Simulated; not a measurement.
Start of a relaxation of (KTaO3)4/(KNbO3)4 cubic perovskite (001) superlattice on SrTiO3 (KNbO3 held in this type, which need not be the stable form; untilted and non-polar, as the cell's symmetry holds it, where a distortion can lie lower):

```
CELL_PARAMETERS angstrom
      3.93647     0.00000     0.00000
      0.00000     3.93647     0.00000
      0.00000     0.00000    32.91852
ATOMIC_POSITIONS crystal
  K  0.00000 0.00000 0.00000
  O  0.50000 0.50000 0.00000
  Ta 0.50000 0.50000 0.06211
  O  0.50000 0.00000 0.06211
  O  0.00000 0.50000 0.06211
  K  0.00000 0.00000 0.12423
  O  0.50000 0.50000 0.12423
  Ta 0.50000 0.50000 0.18634
  O  0.50000 0.00000 0.18634
  O  0.00000 0.50000 0.18634
  K  0.00000 0.00000 0.24845
  O  0.50000 0.50000 0.24845
  Ta 0.50000 0.50000 0.31057
  O  0.50000 0.00000 0.31057
  O  0.00000 0.50000 0.31057
  K  0.00000 0.00000 0.37268
  O  0.50000 0.50000 0.37268
  Ta 0.50000 0.50000 0.43479
  O  0.50000 0.00000 0.43479
  O  0.00000 0.50000 0.43479
  K  0.00000 0.00000 0.49690
  O  0.50000 0.50000 0.49690
  Nb 0.50000 0.50000 0.55979
  O  0.50000 0.00000 0.55979
  O  0.00000 0.50000 0.55979
  K  0.00000 0.00000 0.62268
  O  0.50000 0.50000 0.62268
  Nb 0.50000 0.50000 0.68557
  O  0.50000 0.00000 0.68557
  O  0.00000 0.50000 0.68557
  K  0.00000 0.00000 0.74845
  O  0.50000 0.50000 0.74845
  Nb 0.50000 0.50000 0.81134
  O  0.50000 0.00000 0.81134
  O  0.00000 0.50000 0.81134
  K  0.00000 0.00000 0.87423
  O  0.50000 0.50000 0.87423
  Nb 0.50000 0.50000 0.93711
  O  0.50000 0.00000 0.93711
  O  0.00000 0.50000 0.93711
```

The numbers are results of PBE (plane waves to 420 eV, PAW), not measurements. Scalar-relativistic, without spin–orbit coupling; the runs are not spin-polarised. Its k-point mesh 6×6×1, Fermi–Dirac width 0.01 eV.

Held fixed: cell quantities a, b, angles; free forces relaxed under 0.02 eV/Å.

Question: What does it relax into, and how much energy is released?

Answer: The energy falls by 0.118 eV, and the end has space group P4/mmm, which the start had and the run cannot lower.

```
CELL_PARAMETERS angstrom
      3.93647     0.00000     0.00000
      0.00000     3.93647     0.00000
      0.00000     0.00000    32.48644
ATOMIC_POSITIONS crystal
  K  0.00000 0.00000 0.99826
  O  0.50000 0.50000 0.99859
  Ta 0.50000 0.50000 0.06106
  O  0.50000 0.00000 0.06101
  O  0.00000 0.50000 0.06101
  K  0.00000 0.00000 0.12350
  O  0.50000 0.50000 0.12353
  Ta 0.50000 0.50000 0.18599
  O  0.50000 0.00000 0.18599
  O  0.00000 0.50000 0.18599
  K  0.00000 0.00000 0.24845
  O  0.50000 0.50000 0.24845
  Ta 0.50000 0.50000 0.31091
  O  0.50000 0.00000 0.31091
  O  0.00000 0.50000 0.31091
  K  0.00000 0.00000 0.37340
  O  0.50000 0.50000 0.37337
  Ta 0.50000 0.50000 0.43584
  O  0.50000 0.00000 0.43589
  O  0.00000 0.50000 0.43589
  K  0.00000 0.00000 0.49864
  O  0.50000 0.50000 0.49832
  Nb 0.50000 0.50000 0.56085
  O  0.50000 0.00000 0.56090
  O  0.00000 0.50000 0.56090
  K  0.00000 0.00000 0.62341
  O  0.50000 0.50000 0.62337
  Nb 0.50000 0.50000 0.68591
  O  0.50000 0.00000 0.68592
  O  0.00000 0.50000 0.68592
  K  0.00000 0.00000 0.74845
  O  0.50000 0.50000 0.74845
  Nb 0.50000 0.50000 0.81099
  O  0.50000 0.00000 0.81099
  O  0.00000 0.50000 0.81099
  K  0.00000 0.00000 0.87349
  O  0.50000 0.50000 0.87353
  Nb 0.50000 0.50000 0.93606
  O  0.50000 0.00000 0.93600
  O  0.00000 0.50000 0.93600
```
